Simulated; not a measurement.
Take PbI$_{2}$ in the CdI2 type structure (space group P-3m1, No. 164) as the base.

```yaml
crystal:
  lattice:
    - [4.55992, 0.00000, 0.00000]
    - [-2.27996, 3.94900, 0.00000]
    - [0.00000, 0.00000, 7.05391]
  atoms:
    - { symbol: Pb, position: [0.00000, 0.00000, 0.00000] }
    - { symbol: I, position: [0.33333, 0.66667, 0.26672] }
    - { symbol: I, position: [0.66667, 0.33333, 0.73328] }
```

All numbers come from r2SCAN+rVV10, PAW, 500 eV (no SOC).

One change was made to it. Results:

```json
[
 {"quantity": "band gap", "base": "2.58 eV", "after": "zero"},
 {"quantity": "lattice parameter a", "base": "4.560 Å", "after": "3.288 Å"},
 {"quantity": "c/a ratio", "base": "1.547", "after": "2.137"}
]
```

Which change produced these results?
A) pressure 18 GPa
B) pressure 4.2 GPa
C) pressure 1.8 GPa
D) pressure 45 GPa
E) pressure 9 GPa

D, pressure 45 GPa. For comparison, the lattice parameter a in the other runs: pressure 18 GPa gives 3.835 Å; pressure 1.8 GPa gives 4.434 Å; pressure 4.2 GPa gives 4.299 Å; pressure 9 GPa gives 4.094 Å.

A case with no gap was solved on a k-mesh chosen for an insulator, which is coarse for it. From pressure 45 GPa on, the axis ratios lie over 15 % from the base's, so the cell there is far from its starting form. With I and Pb present, leaving out spin-orbit coupling can change the band edges. Load acts through the strain it causes; cell and atoms are relaxed under it. Stability against distortions was not tested. No other phases were tried under pressure. The final runs are not spin-polarised. A zero or small gap of PbI2 under pressure 18 GPa can be the functional's error rather than a property of the material.
